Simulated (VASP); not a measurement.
**Lattice constant a of rock-salt oxides and chalcogenides of divalent metals: LDA against PBE**

VASP (plane waves, PAW); cells keep the symmetry of their structure type. Static lattice, each level at its own minimum.

Here x stands for PBE a and y for LDA less PBE.

```csv
solid,PBE a (Å),LDA less PBE (Å),cut-off (eV)
CdO,4.784,?,520
MgSe,5.505,-0.121,520
BaO,5.617,-0.135,520
PbSe,6.217,-0.172,520
SnTe,6.407,-0.172,520
SrTe,6.725,-0.189,520
```

Taking a straight line for y over the 5 complete rows: With u = x - 6.1, the rows have u = -0.5950, -0.4830, 0.1170, 0.3070, 0.6250. Means: u -0.0058000, y -0.1578. About the means, the sum of products is -0.058429 and the sum of squares of u is 1.0857; the slope is their ratio. Least squares gives y = -0.1581 - 0.0538·u. Residuals (row less fit): 0.0051, -0.0029, -0.0076, 0.0026, 0.0027; standard error 0.0060 (degrees of freedom: 3). The slope is -0.0538 with a standard error of 0.0057.

### Question
What does the fit predict for y at x = 4.784, and how far is the calculated value from it?

### Answer
u = -1.3160, so y = -0.1581 - 0.0538 × (-1.3160) = -0.0873 Å. The calculation gives -0.128 Å, 0.0407 Å below the prediction (59.9 % of the range of y in the table). The row lies outside the fitted rows, so this is an extrapolation. From the scatter of the fitted rows alone, a prediction at this place has a standard error of 0.0099 Å, so the miss is 4.1 times that.

SnTe stands in this structure, which distorts at low temperature. The rows are a random draw from the solids of this series computed here; series whose standard error about the line passes 12 to 30 % of the range of y, or with no trend, aren't shown in this form.
